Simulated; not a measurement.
**Thickness series in ZrSe2**

Take ZrSe$_{2}$ in the CdI2 type structure (space group P-3m1, No. 164; a = 3.789 Å, c = 6.182 Å; layered, stacked along the Cartesian z axis) as the base.

Free-standing slabs (3 atom(s) a layer) normal to the stacking axis with 15 Å of vacuum; in-plane cell relaxed.

Method: DFT with r2SCAN+rVV10, PAW potentials and a 500 eV plane-wave cutoff, no spin-orbit coupling.

Candidates:
(a) 2 layers
(b) 1 layer
(c) 3 layers
(d) 4 layers

Problem. Order them by thickness between the outermost nuclei, lowest first.

Solution. (b) 1 layer (3.13 Å), (a) 2 layers (9.34 Å), (c) 3 layers (15.52 Å), (d) 4 layers (21.69 Å)

Whether these cells are dynamically stable was not tested.
